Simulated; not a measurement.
Structure of amorphous C60N6 (periodic cell):

```xyz
66
Lattice="8.4673 0.1441 -0.1230 0.1441 8.4039 0.2234 -0.1229 0.2231 8.6241" Properties=species:S:1:pos:R:3 pbc="T T T"
C      3.4351     2.8099     5.7460
C      2.9627     1.9814     2.3746
C      0.8471     2.5745     3.6388
C      5.1926     5.0377     7.6525
C      6.9593     3.8368     6.4716
C      4.3839     0.6670     5.2847
C      2.1989     5.1273     3.7926
C      4.4834     6.6172     0.3956
C      2.0164     2.8441     2.9858
C      3.7656     2.7531     1.3431
C      2.0647     6.4824     3.4145
C      7.4727     2.5400     6.3324
C      4.0555     5.5479     8.3402
C      0.8775     1.1994     4.1389
C      3.1767     6.7957     2.4892
C      5.8526     6.8618     0.1741
C      5.4660     1.6452     5.7790
C      2.7726     2.5340     0.1285
C      5.5687     3.9682     6.7260
C      6.1407     4.6321     2.9059
C      2.3017     8.0757     0.4774
C      7.4745     5.9940     7.4026
C      1.4123     8.5373     6.7050
C      2.6582     5.2439     8.1215
C      8.1414     7.2308     7.4213
C      4.8285     2.8791     6.1460
C      6.9929     3.4650     2.7642
C      0.7882     8.0235     1.0311
C      0.3717     5.2314     5.4723
C      0.5595     0.1545     3.3341
C      0.3332     2.4536     7.0787
C      6.1546     1.3233     1.7961
C      8.2183     3.6894     3.5604
C      6.2238     5.9754     7.9633
C      3.7915     4.1075     2.0582
C      8.0810     7.8431     8.6968
C      2.5486     3.8141     5.6948
C      4.8358     4.9800     2.5742
C      6.9169     7.6561     0.7035
C      0.6977     3.7479     7.5103
C      1.7436     4.6814     5.1267
C      8.0382     4.8574     4.2259
C      6.7907     5.4769     3.8610
C      1.1695     1.3869     7.3374
C      4.3842     6.2230     3.1273
C      3.3475     7.2525     1.2166
C     -0.0161     0.1033     1.9619
C      4.7347     1.5622     1.6975
C      2.1306     7.6112     7.7284
C      2.6330     4.1491     2.8588
C      1.9875     3.9468     8.1495
C      1.8333     0.8583     5.2560
C      1.1102     7.2394     4.0906
C      6.9579     0.1814     1.5397
C      5.0726     6.9460     4.1874
C      3.1503     1.4271     5.3776
C      8.0984     4.8422     6.7070
C      0.3094     7.5659     6.3996
C      2.1383     1.4654     8.3890
C      0.5020     6.7498     5.2948
N      6.9603     2.2860     2.2569
N      4.4152     7.9187     4.8615
N      3.8075     0.9559     2.5106
N      2.1114     6.3393     7.5906
N      6.3260     6.5302     4.5109
N      6.7748     1.4394     5.9900
```

All values below come from PBE-D3(BJ), scalar-relativistic without spin-orbit coupling (plane waves to 420 eV, PAW). In the spin-polarised cell the level spacing at the Fermi energy can part levels of unlike spin.

It comes from a melt-quench run on a machine-learned potential (CHGNet), relaxed afterwards by DFT. N atoms were pushed apart under 1.9 Å during the dynamics, to hinder bonds among them. The hot cell started wider than the set density and was brought back towards it in steps. It is the lowest in DFT energy of 2 quenches. It is a model cell: composition and starting density were chosen by hand, and all elements were melted together. The geometry includes D3(BJ) dispersion. A short ab initio anneal came between quench and relaxation. Its density started from a set value of 2.76 and ended at 2.18 g/cm³. The quench (nominally 790 K/ps over its main leg) was far faster than any real one, so the model tends to hold more defects than a real film. One small periodic cell is one sample of the glass; other quenches scatter about these values. Volume and shape were free in the relaxation. On a 2×2×2 Γ-centred mesh force components of up to 0.31 eV/Å stay, since the relaxation ran on one k-point at (1/4, 1/4, 1/4).

Bonds are counted up to C-C 1.78 Å, C-N 1.58 Å, N-N 1.70 Å. Two cations that share two anions don't count as bonded, nor two that share one unless they lie closer than C-C 1.63 Å.

Question: Give the coordination numbers, mean bond lengths and angles.

Answer: 
* **Mean coordination of C**: 3.07 (1 with 2, 54 with 3, 5 with 4)
* **Mean coordination of N**: 2.00 (6 with 2)
* **Mean C-C bond**: 1.460 Å (spread 0.065 Å, 86 counted)
* **Mean C-N bond**: 1.333 Å (spread 0.027 Å, 12 counted)
* **Bond angle at C**: mean 118.0°, spread 11.3°
* **Bond angle at N**: mean 125.6°, spread 19.6°

Question: Which atoms depart from the most common coordination of their element?

Answer: C10 has 4 (C2 1.52 Å, C35 1.53 Å, C48 1.58 Å, C18 1.58 Å); C21 has 4 (C46 1.52 Å, C49 1.54 Å, C28 1.61 Å, C59 1.65 Å); C23 has 4 (C58 1.50 Å, C44 1.52 Å, C52 1.53 Å, C49 1.56 Å); C29 has 4 (C42 1.47 Å, C41 1.52 Å, C60 1.53 Å, C57 1.64 Å); C37 has 2 (C41 1.31 Å, C1 1.34 Å); C57 has 4 (C22 1.48 Å, C5 1.54 Å, C40 1.58 Å, C29 1.64 Å).
